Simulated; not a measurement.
What uniaxial strain ε_zz = +2.00 % does to Mg2Sn

The parent structure is Mg2Sn (space group Fm-3m, No. 225; a = 6.664 Å; relaxed with 0.1 eV smearing). Axes: x, y, z lie along the cube axes.

Modification: the cell is stretched by 2.00 % along z with no lateral relaxation; the atoms relax in the strained cell.

Calculations: LDA/PAW, no spin-orbit coupling. k-mesh 15×15×15 (Γ-centred); smearing 0.1 eV (Fermi–Dirac).

The volume per atom increases by 0.49 Å³ to 25.15 Å³ and the space group becomes I4/mmm (No. 139) (base: Fm-3m (No. 225)). The energy goes up by 2.4 meV/atom and the pressure (mean of the normal stresses, compression positive) goes from zero to -0.9 GPa. The band gap is still zero and the stress (xx, yy, zz, yz, xz, xy; compression positive) is (-0.5, -0.5, -1.5, 0.0, 0.0, 0.0) GPa.

Cost of the whole job for the changed cell (relaxation, final SCF and bands): very roughly 60 core-seconds.

Stability against distortions was not tested.
